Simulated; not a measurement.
Functionals compared on the (111) surface of rutile RuO2 in its 1x1 cell (cut with top plane Ru, bottom plane 3 O + Ru), outermost plane spacing 0.87 Å in the ideal cut, in the program (plane waves, PAW). The structure was relaxed with PBE; the other rows are single points on it, each with its references at the same level. Cutoff 420 eV (500 eV for r2SCAN). The surface energy is the mean of two unlike faces.

Slab: 30 atoms, O20Ru10, 10.3 Å thick at the start (thin: gaps and levels are the slab's own); k 7x7x1, smearing 0.1 eV, dipole-corrected; all atoms relaxed; symmetry of the start imposed; no spin, no spin-orbit, no U. These notes are the PBE run's.

| functional | surface energy (J/m²) | work function of the top face (eV) | rough cost of the single point |
|---|---|---|---|
| PBE | 1.74 | 4.03 | – |
| LDA | 2.26 | 4.38 | around 2.1 core-minutes (rough) |
| PBEsol | 2.00 | 4.08 | about 2.3 core-minutes (a rough figure) |
| RPBE | 1.48 | 3.88 | roughly 2.1 core-minutes |
| r2SCAN | 2.08 | 4.09 | very roughly 4 core-minutes |

The program is a code for electronic structure.
